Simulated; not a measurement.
We consider RhCl₃ (C2/m, No. 12), described by LDA (PAW).

Settings: plane-wave cutoff 500 eV, 8×8×8 k mesh, gaussian smearing 0.02 eV, no spin polarisation, scalar-relativistic PAW data made under PBE.

Computed at the level's own relaxed cell.

Task: What does this level give for the equilibrium volume per atom and band gap?

Result: 
- equilibrium volume per atom: 20.59 Å³/atom
- band gap: 1.39 eV (on the SCF k mesh)

Note: the volume lies 6 % below that of the published cell.

Spin–orbit coupling is not included.

The computed numbers hold no vibrational or temperature effects.

The result took about 8 core-minutes (a rough figure).

The program is an electronic-structure code.
